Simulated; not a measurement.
# Converging shifted k-point meshes: InSb (R3m, 2 atoms in the cell)

```xyz
2
Lattice="0.0000 3.2303 3.2303 3.2303 0.0000 3.2303 3.2303 3.2303 0.0000" Properties=species:S:1:pos:R:3 pbc="T T T"
In     0.0289     0.0289     0.0289
Sb     1.6151     1.6151     1.6151
```

Level of theory: LDA (PW92), PAW files made with PBE (plane waves).

Base settings: basis.ecutwfc = 420 eV; kpoints.mp_grid.grid = 7 7 7; hamiltonian.xc = lda; hamiltonian.pseudopotentials = {kind: paw} (the program's default PAW files); scf.occupations.method = fermi_dirac; scf.occupations.width = 0.01 eV.

In this ladder: kpoints.mp_grid.shift = 0.5 0.5 0.5.

Only quantities that move along the ladder and can be compared are tabulated.

The count of work is k-points × plane waves × bands × iterations; it is no time. Core times come from one kind of shared machine, to one figure; runs under 30 s give none.

The starting cell has typed, rounded lattice constants, without a prior relaxation at this level. Its lattice was rescaled by up to half a per cent. One atom was moved a little off its site on purpose. The program's pressure includes its estimate of the finite-basis (Pulay) stress. The run gives no clean gap (levels at the Fermi energy touch, overlap or are partly filled at this smearing), which alone does not show that the compound is a metal.

Steps (kpoints.mp_grid.grid): 2 2 2; 3 3 3; 4 4 4; 5 5 5; 6 6 6; 7 7 7; 8 8 8; 9 9 9; 10 10 10; 11 11 11; 13 13 13; 14 14 14; 16 16 16; 17 17 17; 19 19 19; 21 21 21; 23 23 23; 26 26 26; 29 29 29.

**Question.** What is the coarsest kpoints.mp_grid.grid that holds the pressure within 0.1 GPa of the last step, with all finer ones?

**Answer.** 3 3 3, at 0.0027 of the last step's count of work; the step before is off by 0.12 GPa.

**Question.** What is the coarsest kpoints.mp_grid.grid that holds the free energy within 2 meV/atom of the last step, with all finer ones?

**Answer.** 5 5 5, at 0.0084 of the last step's count of work; the step before is off by 2.6 meV/atom.

**Question.** What is the coarsest kpoints.mp_grid.grid that holds the forces within 0.005 eV/Å of the last step, with all finer ones?

**Answer.** 11 11 11, at 0.065 of the last step's count of work; the step before is off by 0.006 eV/Å.

| kpoints.mp_grid.grid | free energy less the last step's (meV/atom) | pressure (GPa) | largest difference of a force vector from the last step's (eV/Å) | count of work / last | core time / last (rough) |
|---|---|---|---|---|---|
| 2 2 2 | 70.48 | -0.06 | 0.600 | 0.00089 | – |
| 3 3 3 | 9.90 | -0.23 | 0.111 | 0.0027 | – |
| 4 4 4 | 2.62 | -0.22 | 0.011 | 0.0044 | – |
| 5 5 5 | 1.11 | -0.21 | 0.012 | 0.0084 | – |
| 6 6 6 | 0.61 | -0.20 | 0.014 | 0.012 | – |
| 7 7 7 | 0.39 | -0.20 | 0.012 | 0.020 | – |
| 8 8 8 | 0.26 | -0.19 | 0.010 | 0.027 | – |
| 9 9 9 | 0.19 | -0.19 | 0.007 | 0.038 | – |
| 10 10 10 | 0.13 | -0.19 | 0.006 | 0.049 | – |
| 11 11 11 | 0.10 | -0.19 | 0.004 | 0.065 | – |
| 13 13 13 | 0.06 | -0.19 | 0.003 | 0.10 | – |
| 14 14 14 | 0.05 | -0.19 | 0.002 | 0.12 | – |
| 16 16 16 | 0.03 | -0.19 | 0.002 | 0.18 | – |
| 17 17 17 | 0.03 | -0.19 | 0.001 | 0.22 | 0.3 |
| 19 19 19 | 0.02 | -0.19 | 0.001 | 0.30 | 0.3 |
| 21 21 21 | 0.01 | -0.19 | 0.000 | 0.40 | 0.5 |
| 23 23 23 | 0.01 | -0.19 | 0.000 | 0.51 | 0.5 |
| 26 26 26 | 0.00 | -0.19 | 0.000 | 0.73 | 0.9 |
| 29 29 29 | 0.00 | -0.19 | 0.000 | 1.0 | 1 |

Keys are those of the program.
